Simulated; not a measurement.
# Na, response to strain

The parent structure is Na in the bcc (W type) structure (space group Im-3m, No. 229; a = 4.199 Å; relaxed with 0.1 eV smearing).

Strains are applied to the cell and any free atomic positions relax.

Method: DFT with PBE, PAW potentials and a 420 eV plane-wave cutoff, no spin-orbit coupling.

Notes on the quantities. energy relative to the base: free energy F.

| change | volume per atom | energy relative to the base | pressure |
|---|---|---|---|
| base | 37.02 Å³ | 0 meV/atom | 0.0 GPa |
| isotropic strain −3.00 % | 33.79 Å³ | +7.8 meV/atom | 0.8 GPa |
| isotropic strain −2.50 % | 34.32 Å³ | +5.4 meV/atom | 0.7 GPa |
| isotropic strain −2.00 % | 34.85 Å³ | +3.4 meV/atom | 0.5 GPa |
| isotropic strain −1.00 % | 35.92 Å³ | +0.8 meV/atom | 0.2 GPa |
| isotropic strain +0.50 % | 37.58 Å³ | +0.2 meV/atom | -0.1 GPa |
| isotropic strain +1.00 % | 38.15 Å³ | +0.8 meV/atom | -0.2 GPa |
| isotropic strain +1.50 % | 38.72 Å³ | +1.7 meV/atom | -0.3 GPa |
| isotropic strain +2.00 % | 39.29 Å³ | +3.0 meV/atom | -0.4 GPa |
| isotropic strain +3.00 % | 40.46 Å³ | +6.7 meV/atom | -0.6 GPa |

Stability against distortions was not tested.
